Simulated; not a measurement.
Base system: HgTe in the zinc blende structure (space group F-43m, No. 216; a = 6.510 Å). Axes: x, y, z lie along the cube axes.

The values are results of PBEsol, no SOC, not measurements.

Before the change:

The volume per atom is 34.48 Å³.

Modification: uniaxial stress, 5 GPa tension along x; all other stress components relax to zero.

### Question
Predict the new energy relative to the base.

### Answer
The energy grows by 77 meV/atom.

### Question
Predict the new volume per atom.

### Answer
The volume per atom goes up by 1.024 Å³ (34.48 Å³ → 35.51 Å³).

The mesh was chosen for an insulator and is coarse for the gapless case. Load acts through the strain it causes; cell and atoms are relaxed under it. Beyond what the load breaks, stability against distortions was not tested. All final runs are without spin polarisation. Under uniaxial stress, 5 GPa tension along x the cube edge along x stretches from 6.510 to 7.603 Å, but each atom keeps its four equal bonds: this is strongly strained zinc blende, not a new structure.
